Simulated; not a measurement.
For SnS (Cmcm, No. 63; start mp-559676; the high-temperature phase β-SnS; at room temperature SnS is Pnma), LDA (PAW) gives:

- equilibrium volume per atom = 22.37 Å³/atom
- formation enthalpy = -0.492 eV/atom

Question: What does PBE (PAW) give for the same quantities?

Answer: 
- equilibrium volume per atom: 25.09 Å³/atom (increases by 12 %)
- formation enthalpy: -0.461 eV/atom (moves by +0.031 eV/atom)

Changes are worked out from the printed values.

Unless a cell is named, each level is at its own relaxed cell (LDA 22.37, PBE 25.09 Å³/atom).

Levels without +SOC leave out spin–orbit coupling, which shifts energies and cells of such heavy elements.

Caveats: the relaxation could not lower the start's symmetry, so the cell can be a saddle point above a distorted one (LDA, PBE). The program's density-functional and Hartree–Fock values are scalar-relativistic unless marked +SOC, with PAW data made under PBE.

A start named mp-… is a Materials Project structure.
